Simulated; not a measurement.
## Worked example: self-consistent single point of SiRu (P4mm, 2 atoms in the cell) in the unnamed code

Level of theory: LDA (PW92), default PAW files made with PBE (plane waves; the unnamed code).

Input as run:

Unnamed-code input:
```yaml
crystal:
  lattice:
    - [2.90153900, 0.00000000, 0.00000000]
    - [0.00000000, 2.90153900, 0.00000000]
    - [0.00000000, 0.00000000, 2.90153900]
  atoms:
    - { symbol: Si, position: [0.50000000, 0.50000000, 0.51723200] }
    - { symbol: Ru, position: [0.00000000, 0.00000000, 0.00000000] }
basis:
  ecutwfc: 420.0
kpoints:
  mp_grid: { grid: [11, 11, 11] }
hamiltonian:
  xc: lda
  pseudopotentials: { kind: paw }
scf:
  occupations: { method: fermi_dirac, width: 0.1 }
output:
  forces: true
  eigenvalues: true
  stress: true
```

Output (repeated stretches shortened):

```
WARN dft: RAYON_NUM_THREADS=1 ignored (pool sized by the plan → 1); use --threads N
Pseudopotentials: kind: paw
Pseudopotential: Si, paw, valence charge 4
Pseudopotential: Ru, paw, valence charge 16
Crystal: 2 atoms, lattice volume = 24.428 Å³
Basis set: ecut = 420 eV, 461 PW (Γ)
Bands: 14, of which v1, the nominal top of the filled ones, is band 10 counted from 1 (9 counted from 0)
Symmetry: 8 space group operations
Space group: P4mm (ITA 99), of the structure as read, at distance tolerance 2.9e-5 Å
k-points: 126 of 1331 (time reversal used)
PAW frozen core: Si, regenerated for the run's functional, and the local potential with it
PAW frozen core: Ru, regenerated for the run's functional, and the local potential with it
Initial density: superposition of atomic densities (neutral atoms: chi_scale 0, normalization atom), corrected by the library's trained network
Initial wavefunctions: pseudopotential atomic-orbital guess
Eigensolver: davidson
Functional: x = slater, c = lda
SCF iter   1: F=—  HF=-6368.352552 eV  |F-HF|=—  |Δ(HF+E_count)|=         —  Δρ=1.11e-2  dr2=3.53e-2  ethr=1.77e-3  ⟨swp⟩=5.2  Hψ=9832  notcnv=0
all-band conjugate gradients solve this SCF's bands
preconditioner: auto → none
SCF iter   2: F=—  HF=-6368.348214 eV  |F-HF|=—  |Δ(HF+E_count)|=   4.34e-3  Δρ=6.92e-3  dr2=1.55e-2  ethr=1.77e-4  ⟨swp⟩=1.0  Hψ=2772  notcnv=0
SCF iter   3: F=—  HF=-6368.344945 eV  |F-HF|=—  |Δ(HF+E_count)|=   3.27e-3  Δρ=6.67e-4  dr2=4.37e-5  ethr=7.77e-5  ⟨swp⟩=2.2  Hψ=2636  notcnv=0
SCF iter   4: F=—  HF=-6368.344927 eV  |F-HF|=—  |Δ(HF+E_count)|=   1.76e-5  Δρ=2.01e-4  dr2=7.21e-6  ethr=2.19e-7  ⟨swp⟩=2.1  Hψ=2950  notcnv=0
iter 5 did not close the SCF: its close was put off for the readings that it lacked (scf_convergence_deferred on its scf_iter line)
SCF iter   5: F=-6368.344926 eV  HF=-6368.344926 eV  |F-HF|=4.26e-8  |Δ(HF+E_count)|=   1.29e-6  Δρ=2.24e-5  dr2=6.52e-8  ethr=3.61e-8  ⟨swp⟩=2.9  Hψ=2881  notcnv=0
SCF iter   6: F=-6368.344926 eV  HF=-6368.344926 eV  |F-HF|=7.36e-9  |Δ(HF+E_count)|=   1.53e-8  Δρ=8.05e-6  dr2=1.00e-8  ethr=3.26e-10  ⟨swp⟩=2.3  Hψ=6596  notcnv=0
SCF 1 converged in 6 iterations: F = -6368.344926 eV  dr2 = 1.00e-8
SCF converged after 6 iterations
Free energy (F): -6368.344926 eV
Harris-Foulkes:  -6368.344926 eV  (|F-HF|=7.36e-9)
Internal energy: -6368.332506 eV  (E = F + TS)
E sigma→0 (E₀):  -6368.338716 eV
Entropy (-TS):   -0.012420 eV (-6.210 meV/atom)
Fermi energy:    19.883563 eV
--- Per-component energies (eV) ---
  E_band       = -65.105776
  E_kinetic    = 564.671166
  E_local      = -1640.634371  (includes V_loc(G=0)·N_el)
  E_nonlocal   = 375.036651
  E_hartree    = 577.802896
  E_xc         = -248.205615
  E_vxc        = -291.156590  (∫ρ·V_xc dr)
  E_paw        = -3828.155184  (= ΣΔE_a)
  E_vpaw       = -228.628999  (= ΣTr[D̂ρ^β])
  E_aug_tail   = -0.000244  (compensation charges beyond the density's cutoff)
  E_ewald      = -2169.503819
  E_core_change = 0.656016  (= ΣΔE_core)
  E_smearing   = -0.012420  (= −TS)
  E_closure    = 0.000000  (closes the sum)
  Σ components = -6368.344926   (vs F -6368.344926, Δ=0.00e0)
--- Forces (eV/Å), atoms counted from 1 ---
  atom   1  Si     0.00000000     0.00000000    -0.22361095
  atom   2  Ru     0.00000000     0.00000000     0.22371388
  max |Σ_I F_I| component: 1.03e-4 eV/Å
--- Stress (GPa, compression-positive) ---
       -2.000200       0.000000       0.000000
        0.000000      -2.000200       0.000000
        0.000000       0.000000      -2.037475
  P = ⅓ Tr σ = -2.0126 GPa (-20.126 kbar)
  The stress holds the Pulay correction. Without it, at fixed plane waves, as pw.x and ABINIT print it: P = -2.0576 GPa
--- Band table (eV; the first three rows and the last of 126) ---
  k-point 0: bands = ["-53.0901", "-23.0801", "-23.0801", "-23.0773", "6.4100", "14.4216", "14.4227", "18.7852", "18.7880", "18.7880", "22.3661", "22.3661", "22.3746", "29.2282"]
  k-point 1: bands = ["-53.0881", "-23.1016", "-23.0780", "-23.0780", "6.5737", "14.4400", "14.4885", "18.4484", "18.4484", "18.8115", "21.8076", "22.8209", "22.8209", "28.8308"]
  k-point 2: bands = ["-53.0829", "-23.1665", "-23.0723", "-23.0723", "7.0532", "14.3568", "14.6759", "17.7617", "17.7617", "18.8830", "20.8186", "23.8621", "23.8621", "27.8404"]
  k-point 125: bands = ["-53.0196", "-23.2997", "-23.2992", "-23.2963", "12.2483", "12.5692", "12.5756", "16.9308", "20.0782", "20.0817", "21.6884", "22.8294", "22.8407", "26.4763"]
```

The run converged in 6 iterations.

The starting cell comes from a database of computed structures (which also holds hypothetical and non-ambient phases and stackings), without a prior relaxation at this level. Its lattice was rescaled by up to half a per cent. One atom was moved a little off its site on purpose. Spin polarisation is off. The unnamed code's pressure includes its estimate of the finite-basis (Pulay) stress.
